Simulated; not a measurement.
```yaml
crystal:
  lattice:
    - [4.06417, 0.00000, 0.00000]
    - [0.00000, 4.06417, 0.00000]
    - [0.00000, 0.00000, 55.27368]
  atoms:
    - { symbol: Ga, position: [0.00000, 0.00000, 0.00231] }
    - { symbol: As, position: [0.50000, 0.00000, 0.02833] }
    - { symbol: Ga, position: [0.50000, 0.50000, 0.05434] }
    - { symbol: As, position: [0.00000, 0.50000, 0.08033] }
    - { symbol: Ga, position: [0.00000, 0.00000, 0.10633] }
    - { symbol: As, position: [0.50000, 0.00000, 0.13232] }
    - { symbol: Ga, position: [0.50000, 0.50000, 0.15832] }
    - { symbol: As, position: [0.00000, 0.50000, 0.18432] }
    - { symbol: Ga, position: [0.00000, 0.00000, 0.21033] }
    - { symbol: As, position: [0.50000, 0.00000, 0.23634] }
    - { symbol: Ga, position: [0.50000, 0.50000, 0.26234] }
    - { symbol: As, position: [0.00000, 0.50000, 0.28835] }
    - { symbol: Ga, position: [0.00000, 0.00000, 0.31435] }
    - { symbol: As, position: [0.50000, 0.00000, 0.34035] }
    - { symbol: Ga, position: [0.50000, 0.50000, 0.36634] }
    - { symbol: As, position: [0.00000, 0.50000, 0.39234] }
    - { symbol: Ga, position: [0.00000, 0.00000, 0.41833] }
    - { symbol: As, position: [0.50000, 0.00000, 0.44434] }
    - { symbol: Ga, position: [0.50000, 0.50000, 0.47036] }
    - { symbol: As, position: [0.00000, 0.50000, 0.49613] }
    - { symbol: In, position: [0.00000, 0.00000, 0.52634] }
    - { symbol: As, position: [0.50000, 0.00000, 0.55631] }
    - { symbol: In, position: [0.50000, 0.50000, 0.58630] }
    - { symbol: As, position: [0.00000, 0.50000, 0.61632] }
    - { symbol: In, position: [0.00000, 0.00000, 0.64632] }
    - { symbol: As, position: [0.50000, 0.00000, 0.67633] }
    - { symbol: In, position: [0.50000, 0.50000, 0.70633] }
    - { symbol: As, position: [0.00000, 0.50000, 0.73634] }
    - { symbol: In, position: [0.00000, 0.00000, 0.76634] }
    - { symbol: As, position: [0.50000, 0.00000, 0.79634] }
    - { symbol: In, position: [0.50000, 0.50000, 0.82636] }
    - { symbol: As, position: [0.00000, 0.50000, 0.85635] }
    - { symbol: In, position: [0.00000, 0.00000, 0.88637] }
    - { symbol: As, position: [0.50000, 0.00000, 0.91636] }
    - { symbol: In, position: [0.50000, 0.50000, 0.94633] }
    - { symbol: As, position: [0.00000, 0.50000, 0.97655] }
```

Levels used, each named beside its values: PBE (plane waves to 420 eV, PAW); r2SCAN (plane waves to 500 eV, PAW); HSE06 (plane waves to 420 eV, PAW); HSE06 with spin-orbit coupling (plane waves to 420 eV, PAW). Geometries and values that name no level are of the first. Values not marked SOC have no spin–orbit coupling; PBE gaps are too small against experiment. Its k-point mesh 8×8×1, Fermi–Dirac width 0.01 eV. HSE06 ran on meshes of its own (4×4×1, 5×5×4, 5×5×3, 4×4×3); its edges and gaps are taken over the mesh and over extra points off it, mostly where PBE has its edges.

This cell holds two materials in layers. Name them, and give its gap and band alignment.

A (001) superlattice of 10 double layers of GaAs and 8 of InAs (both in the zinc blende type), in-plane lattice that of GaAs; the cell holds Ga10As18In8. Offsets are the edge of InAs less that of GaAs.
strain of bulk InAs held on this lattice, in plane and along the normal: -7.10 %, then +7.24 %
PBE gap of the superlattice over the mesh and listed points off it: under 0.05 eV, a closing that PBE's small gaps can cause
HSE06 gap of the superlattice over the mesh and listed points off it: 0.41 eV
r2SCAN gap of the superlattice over the mesh and listed points off it: 0.11 eV
HSE06+SOC gap of the superlattice over the mesh and listed points off it: 0.30 eV
valence offset with the HSE06 line-up: +0.43 eV
conduction offset with the HSE06 line-up: -0.43 eV
valence offset (HSE06+SOC): +0.42 eV
conduction offset (HSE06+SOC): -0.41 eV
alignment (HSE06+SOC): type I (straddling)
